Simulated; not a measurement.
Start of a relaxation of diamond-type Sn, (110) cell, strained to MgTe (held in plane at the lattice of MgTe):

```xyz
4
Lattice="4.6033 0.0000 0.0000 0.0000 6.5100 0.0000 0.0000 0.0000 4.7716" Properties=species:S:1:pos:R:3 pbc="T T T"
Sn     0.0000     0.0000     0.0000
Sn     2.3016     1.6275     0.0000
Sn     2.3016     3.2550     2.3858
Sn     0.0000     4.8825     2.3858
```

Computed with PBE (plane waves to 420 eV, PAW). Spin–orbit coupling is left out. Its k-point mesh 7×5×7, Fermi–Dirac width 0.01 eV.

Held fixed: cell quantities a, b, angles; free forces relaxed under 0.01 eV/Å.

Q: What does it relax into, and how much energy is released?

A: The energy falls by 0.015 eV, and the end has space group Imma, which the start had and the run cannot lower.

```xyz
4
Lattice="4.6033 0.0000 0.0000 0.0000 6.5100 0.0000 0.0000 0.0000 4.7870" Properties=species:S:1:pos:R:3 pbc="T T T"
Sn     0.0000    -0.0238     0.0000
Sn     2.3016     1.6513     0.0000
Sn     2.3016     3.2312     2.3935
Sn     0.0000     4.9063     2.3935
```
